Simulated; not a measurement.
Point defect V_Si in beta Si3N4

The numbers are results of PBE, PAW (plane waves to 420 eV), not measurements. The supercell holds 84 host sites (1×1×3 repeats of an orthorhombic cell that is twice the primitive hexagonal one), with a 2×2×2 shifted k-point sampling for the final energies. Site at the start: the Si(1,4-fold) site. Energies of charged states are corrected for periodic images (point charge plus alignment at distant sites). Dielectric constants: PBE linear response of the host. Host gap at this level: 4.25 eV. Finite-size and sampling errors can reach tenths of an eV here. The semilocal functional narrows the gap, so deep levels can fall outside it. Spin–orbit coupling is left out. Each state is the lowest found from its start.

Formation energies E_f are given with the Fermi level at the valence-band maximum. Chemical conditions: N-rich (Δμ(Si) = -2.47 eV; only phases computed here count, gases as isolated molecules at 0 K); Si-rich (Δμ(Si) = 0.00 eV; only phases computed here count, gases as isolated molecules at 0 K). Reference phases: Si: silicon.

```
charge         moment (μB)  largest move off a lattice site (Å)  image correction with alignment (eV)  E_f, N-rich (eV)  E_f, Si-rich (eV)  above the lowest spin state (eV)
------  ------------------  -----------------------------------  ------------------------------------  ----------------  -----------------  --------------------------------
0                      4.0                                 0.19                                  0.00              8.96              11.43                              0.00
0       not spin-polarised                                 0.21                                  0.00              9.37              11.84                              0.41
−1                     3.0                                 0.17                                  0.52              9.25              11.72                              0.00
−1                     3.0                                 0.17                                  0.52              9.25              11.72                              0.00
−2                     2.0                                 0.14                                  1.46             10.27              12.74                              0.00
−2†     not spin-polarised                                 0.15                                  1.48                 –                  –                              0.24
−3                     1.0                                 0.16                                  2.80             12.02              14.50                              0.00
−3                     1.0                                 0.16                                  2.80             12.02              14.50                              0.00
−4      not spin-polarised                                 0.19                                  4.54             14.47              16.95                              0.00
```

† A higher spin state that isn't settled.

Starting moments that weren't kept: charge 0 began with 2 μB and ended with 4.0; charge −1 began with 1 μB and ended with 3.0; charge −3 began with 3 μB and ended with 1.0.

Transition levels above the valence-band maximum: ε(0/−1) = 0.29 eV; ε(−1/−2) = 1.02 eV; ε(−2/−3) = 1.75 eV; ε(−3/−4) = 2.45 eV. On the lower envelope of the bound states, inside the gap: (0/−1) at 0.29 eV; (−1/−2) at 1.02 eV; (−2/−3) at 1.75 eV; (−3/−4) at 2.45 eV.

Flagged in the runs: a host whose relaxation on this sampling wasn't shown to rest.

All states together cost very roughly 5 core-hours.
